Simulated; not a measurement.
GaSe (P-6m2, No. 187) was calculated with PBEsol (plane waves, PAW).

Run with plane-wave cutoff 520 eV, 12×12×2 k mesh (along the axes of the cell as run), Fermi–Dirac smearing 0.01 eV, scalar-relativistic PAW data made under PBE.

Cell (relaxed at this level):

```cif
data_Ga4Se4
_chemical_formula_sum 'Ga4 Se4'
_space_group_name_H-M_alt 'P-6m2'
_space_group_IT_number 187
_space_group_name_Hall 'P -6 2'
_cell_length_a 3.74687
_cell_length_b 3.74687
_cell_length_c 16.34030
_cell_angle_alpha 90.000
_cell_angle_beta 90.000
_cell_angle_gamma 120.000
loop_
_atom_site_label
_atom_site_type_symbol
_atom_site_symmetry_multiplicity
_atom_site_Wyckoff_symbol
_atom_site_fract_x
_atom_site_fract_y
_atom_site_fract_z
_atom_site_occupancy
Ga1 Ga 2 g 0.00000 0.00000 0.07443 1
Ga2 Ga 2 i 0.66667 0.33333 0.42557 1
Se1 Se 2 i 0.66667 0.33333 0.14615 1
Se2 Se 2 h 0.33333 0.66667 0.35384 1
```

What does this level give for the band gap?


- band gap: 1.03 eV (on the SCF k mesh)

Note: the cell comes from a level without a dispersion term, which matters for the spacing of layers, chains or molecules; the cell has widely spaced layers and the level no dispersion term, so their spacing and the moduli can rest on weak binding.

Spin–orbit coupling is not included.

The computed numbers hold no vibrational or temperature effects.
